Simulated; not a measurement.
SnO, response to strain

Take SnO in the litharge type structure (space group P4/nmm, No. 129; layered, stacked along the Cartesian z axis) as the base.

```
CELL_PARAMETERS angstrom
      3.77006     0.00000     0.00000
      0.00000     3.77006     0.00000
      0.00000     0.00000     4.55986
ATOMIC_POSITIONS crystal
  Sn 0.50000 0.00000 0.25348
  Sn 0.00000 0.50000 0.74652
  O  0.00000 0.00000 0.00000
  O  0.50000 0.50000 0.00000
```

Cartesian axes are those of the cell as printed.

Strains are applied to the cell and any free atomic positions relax; under biaxial strain the out-of-plane vector relaxes too.

The values are results of PBEsol-D3(BJ) (plane waves to 420 eV, PAW, no spin-orbit coupling), not measurements.

Notes on the quantities. pressure: mean of the normal stresses, compression positive.

| case | pressure | volume per atom |
|---|---|---|
| base | 0.0 GPa | 16.20 Å³ |
| biaxial strain −2.87 %, plane normal [001], relaxed out of plane | 4.0 GPa | 15.53 Å³ |
| biaxial strain −1.52 %, plane normal [001], relaxed out of plane | 1.9 GPa | 15.84 Å³ |
| biaxial strain −1.13 %, plane normal [001], relaxed out of plane | 1.3 GPa | 15.93 Å³ |
| biaxial strain −0.82 %, plane normal [001], relaxed out of plane | 0.9 GPa | 16.01 Å³ |
| biaxial strain −0.37 %, plane normal [001], relaxed out of plane | 0.4 GPa | 16.12 Å³ |
| isotropic strain −4.29 % | 10.8 GPa | 14.21 Å³ |
| isotropic strain −1.78 % | 3.5 GPa | 15.35 Å³ |
| uniaxial strain ε_xx = +3.17 % | -2.0 GPa | 16.72 Å³ |
| tensor shear ε_xy = +0.14 % | 0.0 GPa | 16.20 Å³ |

At this level the bands of SnO overlap, in the base too, though the real material is a semiconductor. Without a gap, meshes like the base's 12×12×10 leave anisotropic stresses uncertain by several tenths of a GPa, and small strain energies with them. Whether these cells are dynamically stable was not tested. All final runs are without spin polarisation.

The program is an electronic-structure code.
